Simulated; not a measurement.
**A computed series for KI: response to strain**

Base system: KI in the rock salt structure (space group Fm-3m, No. 225).

```
CELL_PARAMETERS angstrom
      0.00000     3.59121     3.59121
      3.59121     0.00000     3.59121
      3.59121     3.59121     0.00000
ATOMIC_POSITIONS crystal
  K  0.00000 0.00000 0.00000
  I  0.50000 0.50000 0.50000
```

Cartesian axes are those of the cell as printed.

Strains are applied to the cell and any free atomic positions relax; under biaxial strain the out-of-plane vector relaxes too.

The values are results of plane-wave PAW DFT at the PBE level (unnamed code 420 eV), spin-orbit coupling left out, not measurements.

```csv
"biaxial strain, plane normal [001], relaxed out of plane (%)",out-of-plane strain (%)
0,0.00
0.5,-0.16
1,-0.32
1.5,?
2,-0.63
2.5,-0.78
3,-0.94
```

Q: Fit ε⊥ = −νε + γε² (strains in %) to the rows shown and predict the withheld row.

A: Least squares on the printed values gives ν = 0.32 (the biaxial Poisson response) and γ = 0.003 (largest residual 0.00 %); this predicts -0.47 %, and the run gives -0.48 %, in agreement.

Whether these cells are dynamically stable was not tested.
